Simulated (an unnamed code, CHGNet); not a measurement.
How the lattice constant a of Al₄C₃ (R-3m, No. 166) moves with the method

No measured value is used here.

```json
[
 {"level (code)": "CHGNet 0.3.0", "value (Å)": "3.360"},
 {"level (code)": "LDA (unnamed code)", "value (Å)": "3.312"},
 {"level (code)": "PBE (unnamed code)", "value (Å)": "3.355"},
 {"level (code)": "r²SCAN+rVV10 (unnamed code)", "value (Å)": "3.334"},
 {"level (code)": "Hartree–Fock (unnamed code)", "value (Å)": "3.343"}
]
```

Cutoffs and k meshes differ between the levels. The unnamed code's density-functional and Hartree–Fock values are scalar-relativistic unless marked +SOC, with PAW data made under PBE.

Machine-learned potentials (CHGNet 0.3.0) are trained on DFT data: a solid inside that data is no test of them.

The unnamed code is a first-principles code.
